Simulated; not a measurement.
Start of a relaxation of (Zn,Cd)O alloy cell CdZnO2 (wurtzite start), prepared with a machine-learned potential:

```yaml
crystal:
  lattice:
    - [6.96423, -0.00053, 0.00001]
    - [-0.00046, 6.02698, 0.00007]
    - [0.00001, 0.00006, 5.56958]
  atoms:
    - { symbol: Zn, position: [0.00725, 0.34217, 0.99645] }
    - { symbol: Zn, position: [0.49312, 0.33117, 0.99849] }
    - { symbol: Zn, position: [0.24414, 0.82913, 0.99833] }
    - { symbol: Cd, position: [0.75560, 0.83128, 0.99409] }
    - { symbol: Cd, position: [0.24261, 0.16261, 0.50087] }
    - { symbol: Cd, position: [0.75681, 0.17482, 0.49869] }
    - { symbol: Cd, position: [0.49420, 0.66531, 0.49773] }
    - { symbol: Zn, position: [0.00609, 0.66333, 0.49716] }
    - { symbol: O, position: [0.00362, 0.36291, 0.35324] }
    - { symbol: O, position: [0.49710, 0.32630, 0.35160] }
    - { symbol: O, position: [0.22935, 0.82272, 0.35583] }
    - { symbol: O, position: [0.76954, 0.82155, 0.39661] }
    - { symbol: O, position: [0.24722, 0.15990, 0.90486] }
    - { symbol: O, position: [0.75247, 0.19648, 0.90231] }
    - { symbol: O, position: [0.48047, 0.65550, 0.90115] }
    - { symbol: O, position: [0.02044, 0.65484, 0.86058] }
```

Level of theory: PBE (plane waves to 420 eV, PAW). Scalar-relativistic, without spin–orbit coupling. Its k-point mesh 3×4×4, Fermi–Dirac width 0.01 eV.

Held fixed: nothing of the cell; free forces relaxed under 0.03 eV/Å.

**Question.** What does it relax into, and how much energy is released?

**Answer.** The energy falls by 0.017 eV, and the end has space group P1.

```yaml
crystal:
  lattice:
    - [6.93706, 0.00083, 0.00014]
    - [0.00071, 5.98971, -0.00035]
    - [0.00011, -0.00032, 5.56419]
  atoms:
    - { symbol: Zn, position: [0.00739, 0.34190, 0.99643] }
    - { symbol: Zn, position: [0.49340, 0.33103, 0.99947] }
    - { symbol: Zn, position: [0.24467, 0.82811, 0.99777] }
    - { symbol: Cd, position: [0.75700, 0.83025, 0.99454] }
    - { symbol: Cd, position: [0.24130, 0.16310, 0.50219] }
    - { symbol: Cd, position: [0.75796, 0.17664, 0.49974] }
    - { symbol: Cd, position: [0.49257, 0.66540, 0.49754] }
    - { symbol: Zn, position: [0.00552, 0.66419, 0.49680] }
    - { symbol: O, position: [0.00345, 0.36270, 0.35321] }
    - { symbol: O, position: [0.49665, 0.32508, 0.35380] }
    - { symbol: O, position: [0.22943, 0.82330, 0.35557] }
    - { symbol: O, position: [0.76780, 0.82247, 0.39711] }
    - { symbol: O, position: [0.24787, 0.15933, 0.90415] }
    - { symbol: O, position: [0.75237, 0.19596, 0.90133] }
    - { symbol: O, position: [0.48196, 0.65587, 0.89958] }
    - { symbol: O, position: [0.02067, 0.65466, 0.85877] }
```
